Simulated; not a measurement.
All values below come from PBE (plane waves to 420 eV, PAW).

Plane-averaged electrostatic potential energy along the normal, in eV from the highest filled level, for the (113) surface of germanium, 1 pair of surface atoms bonded, Si on all atoms bonded under the surface atoms, Cl on every dangling bond (bottom of the slab: built like the top, H on every dangling bond, free):

(z (Å), V (eV)): (3.95, 4.73); (4.24, 4.73); (4.52, 4.73); (4.80, 4.73); (5.08, 4.73); (5.37, 4.73); (5.65, 4.73); (5.93, 4.72); (6.21, 4.72); (6.50, 4.72); (6.78, 4.71); (7.06, 4.68); (7.34, 4.62); (7.63, 4.48); (7.91, 4.14); (8.19, 3.26); (8.47, 2.29); (8.75, 1.85); (9.04, 0.67); (9.32, -1.66); (9.60, -3.71); (9.88, -4.50); (10.17, -3.92); (10.45, -2.80); (10.73, -2.40); (11.01, -3.20); (11.30, -4.28); (11.58, -4.42); (11.86, -3.45); (12.14, -2.14); (12.43, -1.86); (12.71, -2.75); (12.99, -4.04); (13.27, -4.40); (13.56, -3.61); (13.84, -2.27); (14.12, -1.87); (14.40, -2.57); (14.69, -3.92); (14.97, -4.43); (15.25, -3.77); (15.53, -2.38); (15.81, -1.80); (16.10, -2.29); (16.38, -3.66); (16.66, -4.40); (16.94, -4.02); (17.23, -2.83); (17.51, -2.28); (17.79, -3.17); (18.07, -4.97); (18.36, -5.85); (18.64, -4.98); (18.92, -3.47); (19.20, -2.94); (19.49, -3.68); (19.77, -4.37); (20.05, -3.95); (20.33, -2.19); (20.62, 0.24); (20.90, 1.82); (21.18, 1.37); (21.46, -0.42); (21.75, -1.74); (22.03, -1.35); (22.31, 0.73); (22.59, 3.34); (22.88, 5.21); (23.16, 5.96); (23.44, 6.23); (23.72, 6.33); (24.00, 6.37); (24.29, 6.39); (24.57, 6.39); (24.85, 6.39); (25.13, 6.39); (25.42, 6.39); (25.70, 6.39); (25.98, 6.39); (26.26, 6.39); (26.55, 6.39)

Set-up: 36 atoms, 14.4 Å thick at the start with caps and adatoms; mesh 4x4x1; 0.025 eV smearing; dipole correction on; 4 atoms held, the rest relaxed; no symmetry held; no spin, no spin-orbit, no U. It is one candidate, not shown to be the stable structure of the face.

Q: The surface cell has an area of 55.02 Å². What dipole along the normal does the step between the two vacuum levels imply?

A: the top vacuum level lies 1.67 eV above the bottom one; p = −ε₀ A ΔV (ε₀ = 0.005526 e/(V·Å)) gives -0.51 e·Å a cell.
